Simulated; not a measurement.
Ag on monolayer 1H MoS2, one in a 3x3 cell, energies for each (79.0 Å²). Energies are against an atom of fcc Ag, without zero-point or thermal terms; each row is named by its start.

Host crystal: monolayer 1H MoS2, with a band gap (PBE, scalar-relativistic without spin-orbit coupling).

The numbers are results of spin-polarised PBE (plane waves to 420 eV, PAW, 2×2×1 k-points), not measurements. On so coarse a mesh, differences under about 0.1 eV between sites are uncertain.

Task: Which site binds most strongly (has the lowest energy) on this mesh?
A) over Mo at depth 1.6 Å
B) hollow S-S-S
C) top S

Result: B, hollow S-S-S. Adsorption energies: hollow S-S-S 2.00 eV; over Mo at depth 1.6 Å 2.06 eV; top S 2.18 eV. All are positive, so Ag is less stable on the sheet than in fcc Ag. The first two sites lie close, and both have partly filled levels on this mesh, so a denser one could change their order.
